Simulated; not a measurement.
A thermal frame of WS2 (2H layers), cell W32S64, begun in the crystal structure [in the run: it stayed crystalline; mean temperature 1079 K (target 1120 K); density 7.64 g/cm³], from MD with PBE + D3(BJ) at 1120 K. Calculation: PBE + D3(BJ) (plane waves, PAW).

```yaml
plane_wave_cutoff: 420 eV
k-points: Γ only
Fermi-Dirac width: 0.097 eV
spin: not polarised; no spin-orbit coupling
```

A check of the k-sampling: on the last frame of the same run a denser mesh moved the PBE + D3(BJ) forces by 0.033 eV/Å rms, the static pressure by -0.38 GPa and the free energy by -17 meV/atom.

```xyz
96
Lattice="12.6847 0.0000 0.0000 0.0000 11.0551 0.0000 0.0000 0.0000 12.3007" Properties=species:S:1:pos:R:3:forces:R:3 pbc="T T T"
S     1.5684    0.8273    4.5272   0.469  -0.646   0.678
S     0.0649    1.7376   10.9398  -0.348   0.330  -1.155
S    -0.2206    1.5402    7.9031   1.789   1.686  -2.892
S     1.7408    0.9331    1.4933  -1.284  -1.392  -0.162
S     2.9609    3.3323    4.8321   1.634   2.015  -1.124
S     1.4614    4.3969   10.7108  -0.013   0.900   1.419
S     1.4012    4.4783    7.7281   0.160   0.302  -3.067
S     0.0800    3.6486    1.4690  -0.698   0.533   0.624
W     1.6624    0.8198    9.1424  -3.543  -1.043   1.279
W     0.0573    1.8424    3.0173  -0.162  -1.276  -0.779
W     3.0511    3.7267    9.1432   1.466  -3.787  -0.202
W     1.5852    4.4999    3.1526   0.340   0.245  -0.079
S     1.6201    6.4849    4.5884   0.005  -0.865   0.581
S     0.0467    7.1675   10.8219  -0.378   0.495   0.034
S    -0.1216    7.4322    7.7242   1.198  -0.488   0.317
S     1.5761    6.3548    1.6220  -0.426  -0.039  -0.340
S     3.1578    9.0943    4.5485  -0.409  -0.335   1.702
S     1.5799   10.1317   10.9273  -0.082  -0.452  -0.831
S     1.5371    9.9184    7.7462  -0.095   0.188   0.733
S     0.0389    9.0663    1.3860  -0.524  -0.232   1.669
W     1.6113    6.2297    9.2211  -1.240   3.493   0.295
W    -0.1840    7.2505    3.1616   2.760   1.652  -1.444
W     3.1540    9.0724    9.3660  -1.187  -0.770  -1.225
W     1.6095    9.9829    3.0186  -0.395   0.823  -1.244
S     4.9534    1.1094    4.6768  -2.353  -3.284   1.181
S     2.8568    1.8819   10.7307   3.272   0.319   0.660
S     3.0948    1.7558    7.5272   0.854   0.254   1.209
S     4.7312    0.6190    1.4160   0.472   1.246   1.145
S     6.5688    3.4675    4.5397  -2.015   0.104   1.456
S     4.6698    4.4363   10.7161   0.477   1.177   0.234
S     4.8403    4.5680    7.7037  -0.911  -0.115  -0.581
S     3.0464    3.5284    1.6087   1.663   0.825  -0.744
W     4.6657    0.8144    9.3474  -0.534   0.877  -1.977
W     3.2580    1.7255    3.0672  -0.227  -0.418   0.847
W     6.3633    3.5288    9.2311  -1.775  -0.277   0.016
W     4.6815    4.3562    3.2144   0.825   1.899  -0.934
S     4.8724    6.4893    4.5587  -0.131  -1.946   0.960
S     3.1892    7.1814   10.9531  -0.816   0.213  -1.462
S     3.0881    7.2397    7.5323  -0.011   0.378   1.852
S     4.8191    6.2964    1.4543   0.751  -0.679   1.194
S     6.2036    9.1399    4.6230   3.015  -0.134   1.614
S     4.6415   10.0878   10.8936   0.667  -0.611   0.192
S     4.6868    9.8849    7.7045  -0.333   1.478   0.753
S     3.2367    9.0424    1.4601   0.015   0.548   0.451
W     4.6986    6.4631    9.1975  -1.163  -2.360  -0.903
W     3.3088    7.2564    3.0130  -1.865   0.402   0.074
W     6.2408    9.0947    9.3072   1.029   0.927  -0.768
W     4.7544   10.0265    3.1787  -1.117   1.916  -3.140
S     7.9888    0.8164    4.5678   0.915   2.332   1.874
S     6.1826    1.7657   11.0101  -0.191   0.145  -1.232
S     6.2173    1.6515    7.6289   0.169   0.344   1.700
S     8.0591    0.6359    1.4796  -0.816   3.534  -2.182
S     9.5606    3.4796    4.5532  -0.389   0.532   0.558
S     7.8272    4.5792   10.7539  -0.150   0.127   1.235
S     7.7733    4.5492    7.5880   1.301  -0.186   1.164
S     6.3812    3.5733    1.6379  -1.363  -0.529  -1.337
W     7.7089    0.8104    9.4041   0.728  -0.103  -1.593
W     6.3558    1.5823    3.0272   2.457   2.621  -2.417
W     9.4106    3.6149    9.3399  -0.430   0.167  -1.925
W     7.9348    4.5689    3.0487   2.093  -0.423  -0.280
S     7.8827    6.3290    4.7045  -0.011  -0.407   0.407
S     6.1074    7.2573   10.7691   2.012   0.294   1.609
S     6.2459    7.3448    7.5599   0.210   0.081   1.035
S     8.2546    6.3225    1.3644  -3.610  -0.094  -0.242
S     9.5417    9.0468    4.6575  -0.383   0.819  -0.091
S     7.8981   10.0158   10.9069  -1.237  -0.172  -0.132
S     7.8750   10.1440    7.6892  -1.085  -0.193   0.439
S     6.3323    9.1314    1.5785   0.790   0.712  -0.233
W     7.7373    6.4011    9.2154   1.756   0.717   0.047
W     6.5073    7.3204    3.0604  -1.558  -1.652  -1.591
W     9.4020    9.2845    9.2299   1.443  -1.252   2.320
W     8.0057   10.2237    3.1139  -2.561  -6.737   1.464
S    11.1385    0.8526    4.4808   0.387  -0.254   1.284
S     9.2811    1.6524   10.9352   0.874   1.826   0.535
S     9.4084    1.7327    7.9178  -0.113  -0.286  -0.543
S    11.2374    0.6700    1.4492   0.355   1.487  -0.208
S    12.7562    3.6123    4.6508  -0.953  -0.464   1.155
S    11.0274    4.6090   10.6625   0.291  -0.378   2.251
S    11.0489    4.5115    7.7234  -1.460   0.631  -1.160
S     9.6110    3.6654    1.4910   0.007  -0.243   0.153
W    11.0423    0.8618    9.4980  -1.810  -1.047  -0.761
W     9.6567    1.7251    2.9079  -2.058   0.144   0.811
W    12.5543    3.5558    9.1800   0.706  -0.918   2.270
W    11.1506    4.5599    3.1871   0.003  -0.432  -2.773
S    11.0099    6.3494    4.7352  -0.242  -0.108   0.534
S     9.5236    7.3977   10.9773  -0.732  -0.268  -2.543
S     9.4323    7.4880    7.7336  -0.387  -1.459  -0.006
S    11.0729    6.3907    1.5067  -0.232  -0.575   0.821
S    12.6860    9.2084    4.6163   0.283  -1.010   0.537
S    10.9685   10.1909   10.9990   0.139  -1.809  -0.163
S    11.0525   10.1130    7.6977   0.107   0.351   1.680
S     9.4543    9.4682    1.5405   0.705  -3.828  -1.252
W    11.0609    6.4553    9.2162  -1.103  -0.137   0.825
W     9.3618    7.1594    3.1193   4.402   3.037   0.150
W    12.5665    9.1689    9.4687   0.989   0.170  -1.969
W    11.1212    9.9875    3.0626   0.922   0.818  -0.345
```

| Quantity | Result |
|---|---|
| free energy on this k-sampling (the code's own zero, frozen cores included) | -390148.9 eV |
| static pressure (no kinetic part) | 0.30 GPa |
| rms force component | 1.356 eV/Å |
| largest force | 7.36 eV/Å on atom 72 |
| Kohn-Sham gap at the supercell's Γ point | 0.75 eV |
